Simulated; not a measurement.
A periodic model of liquid or glassy (it is in mid-quench) W$_{16}$O$_{46}$: The frame is taken from the quench, at a set temperature of 1522 K (mean kinetic temperature of the ramp that ends there 1571 K), run with the CHGNet potential and a short-range wall. O atoms were pushed apart under 1.9 Å during the dynamics, to hinder bonds among them. The volume is set by the preparation, not predicted. It is a model cell: composition and starting density were chosen by hand, and all elements were melted together. Formal charges leave 4 electrons over. Levels lie close to the Fermi energy in this frame, and no moments were tried. The stretch lasted under a few ps.

```
W8O23
1.0
   10.12561     0.00000     0.00000
    0.00000    10.12561     0.00000
    0.00000     0.00000    10.12561
W O
16 46
Direct
  0.18371   0.24284   0.29252
  0.54431   0.15857   0.75898
  0.11333   0.44291   0.88585
  0.88207   0.54840   0.62561
  0.91942   0.13944   0.72934
  0.88143   0.86236   0.46039
  0.52423   0.25971   0.33900
  0.83658   0.17763   0.37093
  0.35274   0.58704   0.28261
  0.45332   0.41425   0.99613
  0.25359   0.80023   0.49153
  0.26214   0.18396   0.64973
  0.21258   0.90838   0.14746
  0.28607   0.78420   0.86160
  0.59943   0.95415   0.06198
  0.84686   0.78247   0.14413
  0.36620   0.09228   0.76109
  0.82654   0.72688   0.33871
  0.43939   0.54721   0.11701
  0.06628   0.41127   0.03882
  0.74749   0.43848   0.60031
  0.77700   0.30814   0.26560
  0.99856   0.52610   0.49971
  0.41494   0.80623   0.55344
  0.92397   0.21706   0.53477
  0.72440   0.18743   0.71721
  0.23891   0.63199   0.43724
  0.10808   0.09209   0.70637
  0.44151   0.23099   0.56159
  0.46152   0.43192   0.37973
  0.88593   0.66605   0.02908
  0.60732   0.06454   0.18066
  0.21915   0.19882   0.46099
  0.82015   0.70427   0.59397
  0.03977   0.84534   0.14539
  0.21192   0.93791   0.94551
  0.38836   0.15127   0.28252
  0.40457   0.92781   0.10192
  0.21976   0.34543   0.72514
  0.23952   0.40657   0.25539
  0.81237   0.93574   0.04505
  0.94437   0.55158   0.79896
  0.52425   0.25462   0.92454
  0.24710   0.70824   0.18996
  0.51372   0.50613   0.87291
  0.21582   0.60540   0.91172
  0.86691   0.98650   0.33034
  0.05917   0.85267   0.42934
  0.27370   0.89182   0.33001
  0.45726   0.78275   0.81188
  0.48720   0.66712   0.35449
  0.54088   0.33475   0.16703
  0.59748   0.03158   0.90275
  0.15768   0.08034   0.16428
  0.28761   0.36349   0.96407
  0.65813   0.14043   0.42531
  0.17567   0.80682   0.72015
  0.65102   0.78988   0.14810
  0.96100   0.29686   0.81919
  0.93184   0.02826   0.86357
  0.84838   0.99901   0.60083
  0.00922   0.22221   0.26732
```

Calculation: PBE, scalar-relativistic without spin-orbit coupling (plane waves to 420 eV, PAW). Sampling: the zone centre alone; Fermi-Dirac width 0.1 eV; no spin polarisation. One k-point is coarse where levels lie close to the Fermi energy, as here: forces can move by some tenths of an eV/Å on a denser mesh.

### Question
What static pressure (without the ions' kinetic part) does the frame have on this sampling and cutoff?

### Answer
-5.27 GPa

### Question
Give the DFT forces beside those of the CHGNet potential, and the mean absolute difference of the components.

### Answer

```
atom     Fx     Fy     Fz  Fx CHGNet  Fy CHGNet  Fz CHGNet
----  -----  -----  -----  ---------  ---------  ---------
W1     0.62  -2.43  -2.10       1.23      -2.46      -2.35
W2     2.64   2.22   1.41       3.07       1.75       0.11
W3    -1.24   0.80  -2.85      -0.97       0.74      -4.90
W4    -0.28  -4.29  -0.09       0.11      -4.04       1.07
W5    -0.41  -0.18   3.34      -0.31      -0.35       1.92
W6     0.87  -1.71   3.14       0.07      -2.14       3.79
W7    -1.38   2.33  -2.95      -0.88       1.55      -1.18
W8     0.39   2.04   1.30       0.45       1.80       1.23
W9     2.66   0.43  -0.52       1.70      -0.67      -0.40
W10    0.84  -2.56   1.31       0.44      -3.17       2.68
W11    0.95   0.57  -0.09       0.28       2.05       1.48
W12   -1.33   3.89  -0.44      -1.60       3.31      -1.65
W13    0.40  -0.79  -1.19       1.00      -0.15      -0.38
W14   -1.12  -0.66  -0.89      -0.44      -1.11      -0.99
W15   -0.99  -4.71   0.19      -1.03      -6.26      -1.91
W16   -0.37   1.89  -1.02      -0.06       1.74       0.61
O17    1.01  -1.88   1.11       0.54      -2.07       1.62
O18    0.81   1.78  -0.69       0.54       1.08      -1.07
O19   -0.86   1.43   1.77      -0.71       2.09       1.90
O20   -1.45  -0.06   1.80      -2.14      -0.67       4.44
O21    1.07   0.68   0.24      -0.13      -0.12       0.03
O22    0.39  -1.78   2.04      -0.23      -1.02       1.38
O23    0.25  -0.45   0.47       1.26      -0.55      -0.75
O24   -2.16   0.71  -0.43      -0.91       0.55      -0.09
O25   -1.07   0.26  -3.21      -0.53       0.44      -2.50
O26   -1.98  -0.62   0.77      -1.38      -0.38       0.64
O27   -0.31   0.02   0.92      -0.55      -1.97       0.19
O28    1.60   1.21  -2.06       1.28       0.75      -1.67
O29    0.19  -1.32   2.02       0.31      -0.96       1.90
O30    0.22  -2.92   0.15      -0.13      -1.86       0.21
O31   -0.67  -0.25   0.72      -0.23      -1.31      -0.32
O32    0.83   3.34   2.60       1.09       4.97       4.42
O33   -1.38   0.06   0.92      -1.20      -0.37       1.53
O34   -0.92   6.20  -1.67      -1.46       5.95      -1.25
O35   -0.30  -0.20   0.63      -0.47      -0.09       0.32
O36    0.99  -2.46   0.47       0.59      -1.76       0.69
O37    0.29   2.29   1.15      -0.33       1.52       0.69
O38    1.45  -0.54  -0.69       0.78      -0.61      -0.67
O39   -0.39  -1.46  -0.72       0.00      -0.80      -0.74
O40   -0.55  -0.14   0.24       0.04       1.28      -0.07
O41   -1.35  -0.76   0.87      -1.28      -0.20       0.82
O42    3.02  -1.30   0.87       2.42      -0.85       0.80
O43    0.62  -1.39  -2.38       0.45      -1.03      -1.76
O44    1.05  -0.65  -0.52       0.43      -0.44      -0.69
O45    0.67   1.50  -1.83       1.47       2.52      -3.41
O46    0.21   1.58  -1.16       0.68       1.93      -0.67
O47   -1.06   1.86  -0.97      -0.82       2.33      -2.08
O48   -1.75  -0.20   2.45      -0.42      -0.20       1.46
O49    0.14   0.49   2.18       0.41       0.87       0.68
O50   -3.60   0.41   1.46      -2.52       0.49       1.13
O51   -1.58   0.00  -1.36      -0.56       0.95      -0.67
O52    0.09  -1.82   1.28       0.41      -1.44       0.73
O53   -0.39   0.18  -2.23      -0.06      -0.17      -2.16
O54    1.86   0.71   1.03       1.39       0.48       0.58
O55   -1.09   0.11  -0.50      -1.44      -0.49      -0.58
O56    0.01   1.34  -0.31       0.08       0.78      -0.36
O57    2.34  -0.52  -1.33       1.40      -0.45      -1.35
O58    0.53  -0.22  -0.46      -0.04      -0.15      -0.42
O59    1.37  -1.04  -1.14       0.83      -0.51      -0.62
O60   -0.87   1.60  -2.34      -0.83       0.90      -1.18
O61    0.81  -3.69  -2.31       0.50      -2.47      -1.33
O62   -0.33   1.00   1.66      -1.59       0.47       1.13
```
(forces in eV/Å)
Mean absolute difference 0.584 eV/Å against an r.m.s. DFT component of 1.58 eV/Å.
